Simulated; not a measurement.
Start from ZrS2 in the CdI2 type structure (space group P-3m1, No. 164; a = 3.578 Å, c = 5.540 Å; layered, stacked along the Cartesian z axis). Axes: x lies along a and z along c of the hexagonal cell.

It is then changed as follows: the cell is compressed by 2.11 % along y with no lateral relaxation, atoms relaxed at fixed cell.

Levels (PAW): PBEsol-D3(BJ) (420 eV, no SOC); r2SCAN (500 eV, spin-orbit coupling left out); HSE06 (420 eV, scalar-relativistic without spin-orbit coupling).

One geometry, relaxed with PBEsol-D3(BJ), under each level:

| level | band gap | lowest conduction level above the VBM at special points | hole mass |
|---|---|---|---|
| PBEsol-D3(BJ) | 0.15 eV | L₂ 0.15 eV; M₂ 0.23 eV; Y₂ 0.44 eV; V₂ 0.46 eV | 1.9 mₑ along x, 2.2 mₑ along y, 0.16 mₑ along z (at Γ) |
| r2SCAN | [?] | [?] | [?] |
| HSE06 | 0.92 eV | L₂ 0.92 eV; M₂ 1.02 eV; Y₂ 1.20 eV; Γ 2.03 eV | – |

**Question.** Give the withheld r2SCAN results.

**Answer.** 
- r2SCAN, band gap: 0.51 eV
- r2SCAN, lowest conduction level above the VBM at special points: L₂ 0.51 eV; M₂ 0.60 eV; Y₂ 0.79 eV; V₂ 0.81 eV
- r2SCAN, hole mass: 2.0 mₑ along x, 2.2 mₑ along y, 0.17 mₑ along z (at Γ)

Single points use the geometry relaxed with PBEsol-D3(BJ). HSE06 gaps are upper bounds (no full band path), and the HSE06 row has no value for V₂, so Γ need not be its fourth-lowest point. The cells carry an imposed strain or load. Effective masses come from finite differences of ±0.01 Å⁻¹. No phonon test of stability was made. A zero or small gap of ZrS2 can be the functional's error rather than a property of the material. Labels are those of the standard path for the cell's own space group.
